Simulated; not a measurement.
We consider ZrO2 (Pbca, No. 61, 24 atoms in the cell; start mp-1190186; a measured phase of this formula has another space group), described by r²SCAN (plane waves, PAW).

Numerical settings: plane-wave cutoff 560 eV, 8×4×6 k mesh (along the axes of the cell as run), Fermi–Dirac smearing 0.01 eV, scalar-relativistic PAW data made under PBE.

Cell (relaxed at this level):

Space group Pbca (No. 61); a = 5.0988 Å, b = 10.0915 Å, c = 5.2702 Å, α = β = γ = 90.00°

```
atom  site  symmetry       x       y       z
----  ----  --------  ------  ------  ------
Zr      8c         1  0.2530  0.1155  0.0342
O       8c         1  0.1279  0.2103  0.3743
O       8c         1  0.4979  0.4778  0.2388
```

### Question
Estimate the band gap and smallest direct gap on the k points sampled that the calculation returns.

### Answer

- band gap: 4.28 eV
- smallest direct gap on the k points sampled: 4.41 eV

Spin–orbit coupling is not included.

A start named mp-… is a Materials Project structure, which need not be a measured phase.

The program is a quantum-chemistry and plane-wave code.
